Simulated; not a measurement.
Base system: GeSe in the GeS type structure (space group Pnma, No. 62; layered, stacked along the Cartesian x axis).

```
GeSe
1.0
   10.51968     0.00000     0.00000
    0.00000     3.82380     0.00000
    0.00000     0.00000     4.14220
Ge Se
4 4
Direct
  0.61625   0.75000   0.59739
  0.88375   0.25000   0.09739
  0.38375   0.25000   0.40261
  0.11625   0.75000   0.90261
  0.35697   0.75000   0.99213
  0.14303   0.25000   0.49213
  0.64303   0.25000   0.00787
  0.85697   0.75000   0.50787
```

Cartesian axes are those of the cell as printed.

Method: PBEsol-D3(BJ)/PAW, no spin-orbit coupling, earlier PAW set.

Strains are applied to the cell and any free atomic positions relax; under biaxial strain the out-of-plane vector relaxes too; under stress the whole cell relaxes.

One change was made to it. Results:

The band gap goes from 0.11 eV to zero; the volume per atom increases by 0.236 Å³ (20.83 Å³ → 21.06 Å³).

**Question.** Name the change that was made.
A. uniaxial stress, 1 GPa tension along x
B. biaxial strain −1.92 %, plane normal [001], relaxed out of plane
C. isotropic strain +2.34 %
D. isotropic strain +0.61 %

**Answer.** A, uniaxial stress, 1 GPa tension along x. For comparison, the band gap in the other runs: isotropic strain +2.34 % gives 0.49 eV; isotropic strain +0.61 % gives 0.21 eV; biaxial strain −1.92 %, plane normal [001], relaxed out of plane gives 0.29 eV.

Beyond what the load breaks, stability against distortions was not tested. The final runs are not spin-polarised. Gaps under 0.05 eV, about the width of the smearing, are given as zero. The program warned that a D3 coordination switch lies within reach, so dispersion energies are less smooth here. The zero or small gap of GeSe can change with the level of theory.
